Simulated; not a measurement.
For ScGeCN (model structure, started from the AlSiCN type, P3m1, No. 156, 4 atoms in the cell), LDA (plane waves, PAW) gives:

| Property | Result |
|---|---|
| lattice constant a | 3.352 Å |
| lattice parameter c | 5.232 Å |
| bulk modulus | 156 GPa |
| cohesive energy | 6.68 eV/atom |
| band gap | 2.16 eV |

### Question
What does r²SCAN (PAW) give for the same quantities?

### Answer

- lattice constant a: 3.385 Å (goes up by 1.0 %)
- lattice parameter c: 5.329 Å (goes up by 1.9 %)
- bulk modulus: 152 GPa (decreases by 2.6 %)
- cohesive energy: 5.67 eV/atom (shrinks by 1.01 eV/atom)
- band gap: 2.60 eV (increases by 0.44 eV)

Changes are worked out from the printed values.

Unless a cell is named, each level is at its own relaxed cell (LDA 12.73, r²SCAN 13.22 Å³/atom).

Spin–orbit coupling is included only where a level's name says +SOC; with heavier elements it mostly lowers gaps and can invert bands. Density-functional gaps are differences of (generalised) Kohn–Sham levels.

Caveats: the bulk modulus is −V dP/dV from two relaxed cells at ±2 % in volume (LDA, r²SCAN). The program's density-functional and Hartree–Fock values are scalar-relativistic unless marked +SOC, with PAW data made under PBE.

A model structure was made by putting elements into a prototype or built by hand; it is no filed structure, need not be a known phase, and can be a saddle point held by its symmetry.
